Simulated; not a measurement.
A structure of ZnS 3C slid on a glide plane off equilibrium:

```
CELL_PARAMETERS angstrom
      3.84920     0.00000     0.00000
     -1.92460     3.33351     0.00000
      0.00000     0.88894    18.85718
ATOMIC_POSITIONS crystal
  Zn 0.00000 0.00000 0.00000
  S  0.98333 0.96667 0.12500
  Zn 0.31111 0.62222 0.16667
  S  0.29444 0.58889 0.29167
  Zn 0.62222 0.24444 0.33333
  S  0.60556 0.21111 0.45833
  Zn 0.93333 0.86667 0.50000
  S  0.91667 0.83333 0.62500
  Zn 0.24444 0.48889 0.66667
  S  0.22778 0.45556 0.79167
  Zn 0.55556 0.11111 0.83333
  S  0.53889 0.07778 0.95833
```

Level of theory: PBE (plane waves to 420 eV, PAW). Spin–orbit coupling is left out. Its k-point mesh 9×9×2, Fermi–Dirac width 0.01 eV.

**Question.** What forces act on the atoms (eV/Å, in the order given)?

**Answer.** 
| atom | Fx | Fy | Fz |
|---|---|---|---|
| Zn1 | 0.000 | -0.587 | 1.656 |
| S2 | 0.000 | -0.095 | 0.105 |
| Zn3 | 0.000 | 0.046 | 0.025 |
| S4 | 0.000 | -0.011 | -0.006 |
| Zn5 | 0.000 | 0.002 | 0.006 |
| S6 | 0.000 | -0.001 | -0.007 |
| Zn7 | 0.000 | 0.000 | 0.007 |
| S8 | 0.000 | -0.002 | -0.006 |
| Zn9 | 0.000 | -0.006 | 0.007 |
| S10 | 0.000 | -0.034 | -0.006 |
| Zn11 | 0.000 | 0.015 | 0.006 |
| S12 | 0.000 | 0.673 | -1.788 |
